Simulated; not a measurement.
```xyz
32
Lattice="4.6798 0.0000 0.0000 0.0000 4.6798 0.0000 0.0000 0.0000 53.4400" Properties=species:S:1:pos:R:3 pbc="T T T"
Cd     0.0000     0.0000     0.0000
Te     2.3399     0.0000     1.6541
Hg     2.3399     2.3399     3.3251
Te     0.0000     2.3399     4.9962
Hg     0.0000     0.0000     6.6673
Te     2.3399     0.0000     8.3383
Hg     2.3399     2.3399    10.0094
Te     0.0000     2.3399    11.6805
Hg     0.0000     0.0000    13.3515
Te     2.3399     0.0000    15.0226
Hg     2.3399     2.3399    16.6936
Te     0.0000     2.3399    18.3647
Hg     0.0000     0.0000    20.0358
Te     2.3399     0.0000    21.7068
Hg     2.3399     2.3399    23.3779
Te     0.0000     2.3399    25.0490
Hg     0.0000     0.0000    26.7200
Te     2.3399     0.0000    28.3911
Hg     2.3399     2.3399    30.0621
Te     0.0000     2.3399    31.7332
Hg     0.0000     0.0000    33.4043
Te     2.3399     0.0000    35.0753
Hg     2.3399     2.3399    36.7464
Te     0.0000     2.3399    38.4175
Hg     0.0000     0.0000    40.0885
Te     2.3399     0.0000    41.7596
Hg     2.3399     2.3399    43.4307
Te     0.0000     2.3399    45.1017
Hg     0.0000     0.0000    46.7728
Te     2.3399     0.0000    48.4438
Hg     2.3399     2.3399    50.1149
Te     0.0000     2.3399    51.7860
```

The numbers are results of PBE (plane waves to 420 eV, PAW), not measurements. No spin–orbit coupling; with elements this heavy it can move edges by tenths of an eV. Its k-point mesh 7×7×1, Fermi–Dirac width 0.01 eV.

Task: This cell holds two materials in layers. Name them, and give its gap.

Result: A (001) superlattice of 1 double layers of CdTe and 15 of HgTe (both in the zinc blende type), in-plane lattice that of CdTe; the cell holds Cd1Te16Hg15.
The PBE gap of the superlattice over the mesh and listed points off it is under 0.05 eV.
